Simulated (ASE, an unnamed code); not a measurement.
A thermal frame of TiCo (CsCl type), cell Ti27Co27, with the crystal as the starting point [in the CHGNet run: it stayed crystalline; mean temperature 295 K (target 300 K); density 6.59 g/cm³], from MD with the machine-learned potential CHGNet 0.3.0 in ASE at 300 K. These are PBE (plane waves, PAW; the unnamed code) values and carry that method's errors.

| Item | Result |
|---|---|
| plane-wave cutoff | 420 eV |
| k-points | one point, (1/4, 1/4, 1/4) |
| Fermi-Dirac width | 0.086 eV |
| spin | not polarised; no spin-orbit coupling |

A check of the k-sampling: on the last frame of the same run a denser mesh moved the PBE forces by 0.045 eV/Å rms, the static pressure by 0.04 GPa and the free energy by -4 meV/atom. CHGNet's forces on these frames are only 0.53 times the DFT ones, so the atoms are displaced more than DFT's own dynamics would at this temperature.

```xyz
54
Lattice="8.9915 0.0000 0.0000 0.0000 8.9915 0.0000 0.0000 0.0000 8.9915" Properties=species:S:1:pos:R:3:forces:R:3 pbc="T T T"
Ti    0.1967    0.1115   -0.1637  -1.208  -0.486   0.959
Co    1.6449    1.5476    1.5143  -0.711  -0.164   0.091
Ti    0.0065    0.0472    2.9284   0.277   0.094   0.017
Co    1.5342    1.3102    4.7605   0.574   0.369  -0.671
Ti   -0.0788    0.1589    5.8460   0.006  -1.063   0.772
Co    1.5248    1.6329    7.5374   0.034   0.357  -0.133
Ti    0.1083    3.0370    0.1083  -0.438   0.732  -0.231
Co    1.4723    4.4696    1.9447   0.286   0.076  -0.917
Ti   -0.0584    3.0212    3.2645   0.094  -0.090  -0.914
Co    1.4417    4.6919    4.5679   0.744  -0.230   0.349
Ti    0.2313    3.1939    5.9393  -0.872  -0.938   0.994
Co    1.5619    4.5333    7.5041   0.151   0.096  -0.126
Ti    0.0739    6.0957   -0.0160  -0.691  -0.669   0.572
Co    1.4143    7.3212    1.5012   0.717   0.682   0.316
Ti    0.1187    6.1471    3.2163  -0.461  -0.302  -1.221
Co    1.5506    7.3815    4.6025   0.603   0.957   0.155
Ti   -0.0093    6.0292    6.0362  -0.078   0.865   0.396
Co    1.5512    7.5985    7.3703  -0.378  -0.451   0.554
Ti    2.9666    0.0526    0.1613   0.730  -0.812   0.192
Co    4.5396    1.3880    1.7020  -0.523   0.599  -0.961
Ti    3.1371   -0.1347    3.1868  -1.275   0.116  -0.349
Co    4.6257    1.4244    4.3953  -0.389   0.012   0.798
Ti    2.9485    0.1107    6.2855   0.605  -0.467  -1.351
Co    4.5160    1.3959    7.6441  -0.247   0.108  -0.057
Ti    2.9869    2.9963    0.0926   0.134   0.154  -0.410
Co    4.3402    4.2576    1.5738   0.560   0.391  -0.037
Ti    2.9687    2.8474    3.0253  -0.329   0.422   1.039
Co    4.7099    4.4769    4.5147  -0.315   0.182   0.483
Ti    3.0966    3.1141    6.0449   0.419  -0.337  -0.057
Co    4.5059    4.6808    7.6234  -0.239  -0.438  -0.339
Ti    2.9662    5.9655    0.2000  -0.388  -0.173  -0.893
Co    4.4072    7.3350    1.4071  -0.050   0.655   0.550
Ti    3.2114    5.8812    3.0654  -0.793   0.291   0.686
Co    4.4497    7.5475    4.6484   0.202  -0.463   0.025
Ti    3.0456    6.0738    6.0991   0.068  -0.058  -0.068
Co    4.5947    7.4757    7.7207  -0.440   0.015  -0.614
Ti    5.9799   -0.0275    0.0222   0.915   0.282   0.071
Co    7.6145    1.8110    1.4267  -0.450  -1.631   0.256
Ti    5.9358   -0.0158    2.8424   1.131  -0.555   0.905
Co    7.4429    1.3069    4.3923  -0.414   0.088  -0.047
Ti    5.9311   -0.0346    6.0486   0.322   0.151  -0.031
Co    7.7028    1.5507    7.5233  -0.418   0.032   0.014
Ti    5.8911    2.9781   -0.1624   0.849  -0.064   1.430
Co    7.7405    4.2901    1.6761  -0.559   1.352  -0.219
Ti    5.8912    2.9964    3.1882   1.253   0.049  -1.453
Co    7.4718    4.7627    4.5652   0.324  -0.691   0.015
Ti    6.1680    2.9128    6.0179  -0.256   0.191  -0.186
Co    7.3643    4.4152    7.4765   0.645   0.091   0.311
Ti    5.8729    5.9383    0.1436   1.307   0.058  -0.307
Co    7.7103    7.6143    1.4987  -0.407  -0.254  -0.291
Ti    6.1932    5.9852    2.9260  -0.750   0.014   0.243
Co    7.1271    7.4490    4.4519   0.809   0.600   0.166
Ti    6.0902    5.9653    6.1421  -0.782   0.425  -0.254
Co    7.5377    7.6244    7.6135   0.101  -0.170  -0.222
```

| Property | Value |
|---|---|
| free energy on this k-sampling (the code's own zero, frozen cores included) | -205913.6 eV |
| static pressure (no kinetic part) | -0.71 GPa |
| rms force component | 0.582 eV/Å |
| largest force | 1.92 eV/Å on atom 45 |
